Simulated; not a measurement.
# VN under a change: strain tensor (xx, yy, zz, yz, xz, xy) = (+1.14, −0.06, −0.88, −1.01, +0.14, +0.18) %

Start from VN in the rock salt structure (space group Fm-3m, No. 225; a = 4.1163 Å; ferromagnetic; relaxed with 0.1 eV smearing). Axes: x, y, z lie along the cube axes.

One thing is altered: strain tensor (xx, yy, zz, yz, xz, xy) = (+1.14, −0.06, −0.88, −1.01, +0.14, +0.18) %, atoms relaxed at fixed cell.

Level of theory: r2SCAN, no SOC. Settings: 24×24×24 k-points, 0.1 eV Fermi–Dirac smearing.

| quantity | base | changed | shift |
|---|---|---|---|
| volume per atom | 8.72 Å³ | 8.73 Å³ | +0.016 Å³ |
| space group | Fm-3m (No. 225) | P-1 (No. 2) | – |
| energy relative to the base (free energy F) | 0 meV/atom | +3.5 meV/atom | +3.5 meV/atom |
| pressure (mean of the normal stresses, compression positive) | 0.0 GPa | 0.3 GPa | +0.3 GPa |
| band gap | zero | zero | – |
| magnetic state | ferromagnetic | ferromagnetic | – |
| largest site moment | 0.65 μB | 0.70 μB | +0.05 μB |
| stress (xx, yy, zz, yz, xz, xy; compression positive) | – | (-4.0, 1.0, 4.1, 2.2, -0.3, -0.2) GPa | – |

Final structure:

```
CELL_PARAMETERS angstrom
      0.00648     2.03614     2.01926
      2.08450    -0.01719     2.04293
      2.08522     2.06053    -0.01791
ATOMIC_POSITIONS crystal
  N  0.00000 0.00000 0.00000
  V  0.50000 0.50000 0.50000
```

Other magnetic orders, which the real material may have, were not ruled out. Whether these cells are dynamically stable was not tested. Starting moments died away, wholly or in part, for the base; another magnetic solution may exist.
